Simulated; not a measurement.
Base system: GaSb in the zinc blende structure (space group F-43m, No. 216; a = 6.132 Å).

Method: r2SCAN (PAW; 500 eV plane waves; spin-orbit coupling left out).

Strains are applied to the cell and any free atomic positions relax.

One change was made to it. Results:

The energy increases by 4.5 meV/atom; the valley order (the lowest conduction-band minima on the path, energy above the VBM, named in the base's zone) goes from Γ 0.41 eV; L along ⟨111⟩ 0.68 eV; a point along ⟨100⟩, about 0.9 Å⁻¹ from Γ 1.10 eV to Γ 0.64 eV; L along ⟨111⟩ 0.75 eV; a point along ⟨100⟩, about 0.9 Å⁻¹ from Γ 1.06 eV; the width of the top valence band increases by 0.14 eV (3.21 eV → 3.35 eV); the pressure goes up by 1.73 GPa (0.01 GPa → 1.74 GPa).

Which of these changes matches the shifts?
(A) isotropic strain −1.00 %
(B) isotropic strain −2.50 %
(C) isotropic strain −1.50 %

A, isotropic strain −1.00 %. For comparison, the valley order in the other runs: isotropic strain −1.50 % gives Γ 0.76 eV; L along ⟨111⟩ 0.79 eV; a point along ⟨100⟩, about 0.9 Å⁻¹ from Γ 1.04 eV; isotropic strain −2.50 % gives L along ⟨111⟩ 0.86 eV; a point along ⟨100⟩, about 0.9 Å⁻¹ from Γ 0.99 eV; Γ 1.00 eV.

With Sb present, leaving out spin-orbit coupling can change the band edges. The levels and masses belong to the bands next to the band gap. Stability against distortions was not tested.
